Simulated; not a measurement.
Al2O3 under load (space group R-3c), PBEsol, rigid bands. Condition of this run: hydrostatic pressure 5 GPa (the target of the relaxation). Band gap 6.27 eV, N_c = 6.39e18 cm⁻³ and N_v = 3.15e20 cm⁻³ at 300 K, conductivity masses along x (a = (2.37, 1.37, 4.31) Å; b = (-2.37, 1.37, 4.31) Å; c = (0.00, -2.74, 4.31) Å) of 0.388 mₑ (electrons) and 4.81 mₑ (holes). Take k_BT = 0.02585 eV.

Find the intrinsic carrier density and the intrinsic Fermi level.

n_i = √(N_c N_v) exp(−E_g/2k_BT) = 4.49e19 × exp(−121.27) = 9.7e-34 cm⁻³. The level lies (k_BT/2) ln(N_v/N_c) = 50 meV from mid-gap (positive towards the conduction band). Each 0.1 eV added to the gap lowers n_i by a factor of 6.9.

A film of it is 3 nm thick, with its normal along the direction named. Estimate the confinement energies in an infinite well.

ħ²π²/(2m t²) = 0.376 eV·nm²/(m/mₑ × t²) gives 108 meV for electrons and 8.69 meV for holes, so the gap would widen to about 6.39 eV. Finite barriers and nonparabolic bands lower this, and with several valleys or bands the heaviest mass along the normal sets the lowest level, not this average.

What thermal injection velocity √(2k_BT/πm) limits a ballistic channel along the direction named?

8.64e6 cm/s for electrons and 2.45e6 cm/s for holes, a ratio of √(m_h/m_e) = 3.52, for dilute carriers.

Rigid bands with the computed gap; masses take one relaxation time for all states. Spin-orbit coupling is left out; where it splits the top of the valence band, N_v and the p-type Seebeck coefficient come out somewhat high without it.
